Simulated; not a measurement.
Starting structure for a constructed model of the (111) surface of fcc Ir, a pseudomorphic layer of Ru in the host's stacking (bottom of the slab: a bare face, its two planes held).

```
CELL_PARAMETERS angstrom
      2.73720     0.00000     0.00000
     -1.36860     2.37048     0.00000
      0.00000     0.00000    30.00000
ATOMIC_POSITIONS crystal
  Ir 0.33333 0.66667 0.27145
  Ir 0.66667 0.33333 0.34595
  Ir 0.00000 0.00000 0.42045
  Ir 0.33333 0.66667 0.49494
  Ir 0.66667 0.33333 0.56944
  Ir 0.00000 0.00000 0.64394
  Ru 0.33333 0.66667 0.72855
```

Method: PBE (plane waves to 420 eV, PAW).

Set-up: 7 atoms, 13.7 Å thick at the start with caps and adatoms (thin: gaps and levels are the slab's own); mesh 16x16x1; 0.1 eV smearing; dipole correction on; 2 atoms held, the rest relaxed; symmetry of the start imposed; no spin, no spin-orbit, no U. Held atoms (counted from 1): 1, 2.

Task: Which atoms move most when this structure relaxes, how far, and what energy is gained?

Result: the energy falls by 0.56 eV. In PBE it is, or lies within 0.01 eV a 1x1 cell of, the lowest of the 2 structures of its composition computed so far; subsurface sites and larger cells were not tried. Moves over a fifth of the largest (Å, atoms counted from 1):

| atom | Δx | Δy | Δz |
|---|---|---|---|
| Ru7 | 0.00 | 0.00 | -0.41 |

Path of the relaxation:

```tsv
step	E − E_final (eV)	largest force component (eV/Å)
1	0.559	1.949
2	0.072	0.946
3	0.022	0.567
4	0.000	0.045
5	0.000	0.046
6	0.000	0.002
```
